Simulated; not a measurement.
```xyz
32
Lattice="4.3996 0.0000 0.0000 0.0000 6.2011 0.0000 0.0000 0.0000 38.2596" Properties=species:S:1:pos:R:3 pbc="T T T"
Mg     0.0000    -0.0903    -0.1086
Te     2.1998     1.5828     0.0104
Mg     2.1998     3.0418     2.3981
Te     0.0000     4.7170     2.3395
Mg     0.0000    -0.0694     4.7598
Te     2.1998     1.6033     4.7916
Mg     2.1998     3.0373     7.1942
Te     0.0000     4.7100     7.1770
Mg     0.0000    -0.0669     9.5886
Te     2.1998     1.6058     9.5977
Mg     2.1998     3.0356    12.0042
Te     0.0000     4.7083    11.9996
Mg     0.0000    -0.0662    14.4091
Te     2.1998     1.6065    14.4110
Mg     2.1998     3.0352    16.8184
Te     0.0000     4.7079    16.8184
Mg     0.0000    -0.0662    19.2277
Te     2.1998     1.6065    19.2258
Mg     2.1998     3.0356    21.6327
Te     0.0000     4.7083    21.6372
Mg     0.0000    -0.0669    24.0482
Te     2.1998     1.6058    24.0392
Mg     2.1998     3.0373    26.4427
Te     0.0000     4.7100    26.4599
Mg     0.0000    -0.0694    28.8771
Te     2.1998     1.6033    28.8452
Mg     2.1998     3.0418    31.2387
Te     0.0000     4.7170    31.2974
Mg     0.0000    -0.0903    33.7454
Te     2.1998     1.5828    33.6264
Cd     2.1998     3.2038    35.9482
Se     0.0000     4.7549    35.9482
```

Method: PBE (plane waves to 420 eV, PAW). No spin–orbit coupling; with elements this heavy it can move edges by tenths of an eV. Its k-point mesh 6×4×1, Fermi–Dirac width 0.01 eV.

Problem. This cell holds two materials in layers. Name them, and give its gap.

Solution. A (110) superlattice of 15 layers of MgTe and 1 of CdSe (both in the zinc blende type), in-plane lattice that of GaSb; the cell holds Mg15Te15Cd1Se1 (MgTe and CdSe held in this type, which need not be the stable form); the substrate's cell, relaxed on its own mesh, departs from cubic by 0.3 %.
```
Quantity                                                                                          Result
-----------------------------------------------------------------------  -------------------------------
strain of bulk MgTe held on this lattice, in plane and along the normal  -4.42 and -4.75 %, then +4.63 %
strain of bulk CdSe held on this lattice, in plane and along the normal  +0.42 and +0.08 %, then -0.24 %
PBE gap of the superlattice over the mesh and listed points off it                               1.87 eV
```
